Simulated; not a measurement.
Model: beta-cristobalite SiO2(100) with geminal silanols, 2x2 cell, lowest Si atoms H-capped and held; cell 10.3 x 10.3 Å; in-plane lattice constant set by hand; about 5 Å thick over the host's atoms, 20 atoms held. Computed with PBE-D3(BJ) (plane waves to 420 eV, PAW). k mesh 1 x 1 x 1. The slab states were run without spin polarisation. Slab thickness, cell and mesh are as stated and are not converged limits. Energies are static: no zero-point or thermal part. Each state was relaxed from one prepared geometry.

One H2O a cell is brought to the surface left by an earlier step (TMG exchanges a ligand with a surface O-H group and alkane forms), after CH4 has left. Relaxed result near the molecule:

```
atom     x (Å)   y (Å)  z (Å)
------  ------  ------  -----
O(15)    0.535   6.841  4.888
O(17)    4.915   9.282  4.919
O(36)    1.564  10.319  6.546
H(37)    1.587   9.480  7.043
O(40)    1.947   5.027  6.083
H(41)    2.117   4.078  6.190
O(42)   -0.497   5.638  7.053
O(44)    4.137   0.753  6.753
H(45)    3.194  10.830  6.585
O(50)    5.025   5.676  7.137
Ga(a0)   3.364   5.781  8.063
C(a1)    2.876   4.068  8.873
H(a2)    1.787   3.960  8.943
H(a3)    3.286   3.238  8.282
H(a4)    3.303   4.007  9.881
C(a5)    2.571   7.569  7.810
H(a6)    3.001   8.310  8.495
H(a7)    2.791   7.864  6.776
H(a8)    1.485   7.511  7.967
O(b0)    5.022   6.335  9.672
H(b1)    5.598   6.181  8.887
H(b2)    5.101   7.280  9.876
```

Task: What is the adsorption energy against the free H2O and the slab before, and how much of it is dispersion?

Result: -0.36 eV (negative: bound); the D3 term gives -0.11 eV of it. Its closest contacts to the rest of the cell: H(b1)...O(50) 1.91 Å, O(b0)...Ga(a0) 2.38 Å, H(b1)...Ga(a0) 2.41 Å.

Here TMG is trimethylgallium. The cristobalite slab is an idealised model of a hydroxylated silica surface, not a relaxed bulk phase.
